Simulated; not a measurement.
# MoS2: response to strain and stress

Consider MoS$_{2}$ (space group P-6m2, No. 187; a = 3.1724 Å, c = 19.2401 Å), a hypothetical bulk stacking with three layers per cell, not the natural 2H or 3R polytype. Axes: x lies along a and z along c of the hexagonal cell.

Atoms relax in every strained cell; under biaxial strain the out-of-plane vector relaxes, under stress the whole cell.

Method: DFT with r2SCAN+rVV10, PAW potentials and a 500 eV plane-wave cutoff, scalar-relativistic without spin-orbit coupling.

Candidates:
(a) biaxial strain +3.47 %, plane normal [001]
(b) biaxial strain −2.42 %, plane normal [001]
(c) 3 GPa uniaxial compression along x

Base values:

Band gap: 1.12 eV

Task: Order them by band gap, lowest first.

Result: (a) biaxial strain +3.47 %, plane normal [001] (0.45 eV), (c) 3 GPa uniaxial compression along x (1.14 eV), (b) biaxial strain −2.42 %, plane normal [001] (1.24 eV)

Gaps are read on the SCF mesh and a high-symmetry path. Relaxations keep the symmetry that start and load share; stability was not tested.
